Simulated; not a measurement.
# Energy of TiGe (space group No. 109) less that of TiGe (space group No. 225), by level of theory

Both crystals are hypothetical: TiGe set in the NbAs structure type (No. 109) and in the rocksalt type (No. 225). No measured value is used here.

```json
[
 {"level (code)": "PBE", "value (meV/atom)": "216"},
 {"level (code)": "PBEsol", "value (meV/atom)": "228"},
 {"level (code)": "PBE-D3(BJ)", "value (meV/atom)": "[?]"}
]
```

Task: Complete the blanks.

Result: 
- PBE-D3(BJ), value (meV/atom): 230

Each level is taken at its own relaxed cell. The program's density-functional and Hartree–Fock values are scalar-relativistic unless marked +SOC, with PAW data made under PBE.
